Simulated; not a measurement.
**Pt: response to strain**

The parent structure is Pt in the fcc (Cu type) structure (space group Fm-3m, No. 225; a = 3.9418 Å; relaxed with 0.1 eV smearing). Axes: x, y, z lie along the cube axes.

Strains are applied to the cell and any free atomic positions relax; under biaxial strain the out-of-plane vector relaxes too.

Method: Kohn–Sham DFT with the r2SCAN functional, run with PAW and 500 eV plane waves, scalar-relativistic without spin-orbit coupling.

Candidates:
(a) biaxial strain +3.00 %, plane normal [001], relaxed out of plane
(b) biaxial strain +1.00 %, plane normal [001], relaxed out of plane
(c) biaxial strain +0.50 %, plane normal [001], relaxed out of plane
(d) biaxial strain +2.00 %, plane normal [001], relaxed out of plane
(e) biaxial strain +1.50 %, plane normal [001], relaxed out of plane

Q: Order them by out-of-plane strain, lowest first.

A: (a) biaxial strain +3.00 %, plane normal [001], relaxed out of plane (-4.46 %), (d) biaxial strain +2.00 %, plane normal [001], relaxed out of plane (-2.94 %), (e) biaxial strain +1.50 %, plane normal [001], relaxed out of plane (-2.19 %), (b) biaxial strain +1.00 %, plane normal [001], relaxed out of plane (-1.45 %), (c) biaxial strain +0.50 %, plane normal [001], relaxed out of plane (-0.72 %)

No phonon test of stability was made. All final runs are without spin polarisation.
